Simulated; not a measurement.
Functionals compared on O on the 1x1 (100) surface of rock-salt TiN (cut with top plane N + Ti), one in a 2x2 cell, started at the site 'top Ti', in the program (plane waves, PAW). The structure was relaxed with PBE; the other rows are single points on it, each with its references at the same level. Cutoff 420 eV (500 eV for r2SCAN).

Host crystal: rock-salt TiN, a metal or without a clear band gap (PBE).

Slab: 33 atoms, 6.5 Å thick at the start under the adsorbate (thin: gaps and levels are the slab's own); k 5x5x1, smearing 0.1 eV, dipole-corrected; 16 atoms held, the rest relaxed; symmetry of the start imposed; spin-polarised, no spin-orbit, no U, no dispersion correction. The starting moment vanished. At the end it is bonded to Ti. In PBE it is, or lies within 0.03 eV of, the lowest of the starts that converged. These notes are the PBE run's. r2SCAN: The program's check for a lower electronic state was not made. Adsorption energies are against ½ O2(g). A negative adsorption energy means that the adsorbate is more stable on the surface than in its reference.

```
functional  adsorption energy (eV)  work function of the top face (eV)  change of the work function (eV)  magnetic moment of the cell (μB)  rough cost of the single point
----------  ----------------------  ----------------------------------  --------------------------------  --------------------------------  ------------------------------
PBE                          -2.88                                5.50                              2.68                              0.00                               –
RPBE                         -2.86                                5.34                              2.71                              0.00   around 7 core-minutes (rough)
r2SCAN                       -3.18                                5.53                              2.80                              0.00  around 15 core-minutes (rough)
```

The program is a quantum-chemistry and plane-wave code.
